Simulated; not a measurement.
```xyz
12
Lattice="3.2171 0.0000 0.0000 -1.6086 2.7861 0.0000 0.0000 0.0000 40.3000" Properties=species:S:1:pos:R:3 pbc="T T T"
S      1.6086     0.9287     9.2309
Mo     0.0000     1.8574    10.7633
Se     1.6086     0.9287    12.4707
S      0.0000     1.8574    15.4239
Mo     1.6086     0.9287    16.9532
Se     0.0000     1.8574    18.6608
S      1.6086     0.9287    21.6248
Mo     0.0000     1.8574    23.1547
Se     1.6086     0.9287    24.8622
S      0.0000     1.8574    27.8345
Mo     1.6086     0.9287    29.3658
Se     0.0000     1.8574    31.0755
```

Level of theory: PBE+D3(BJ) (plane waves to 420 eV, PAW). No spin–orbit coupling; the runs are not spin-polarised; PBE gaps are too small against experiment. Its k-point mesh 12×12×1, Fermi–Dirac width 0.01 eV. A dipole correction is on.

Question: Name the layers and their stacking, and give its gap.

Answer: 4 layers of MoSSe, started at antiparallel, no shift (MoSSe trigonal-prismatic (1H); facing atoms over hollows or bridges).
| Item | Result |
|---|---|
| step of the vacuum level across the stack (top less bottom) | -2.17 eV |
| PBE gap over the mesh and listed points off it | closed |
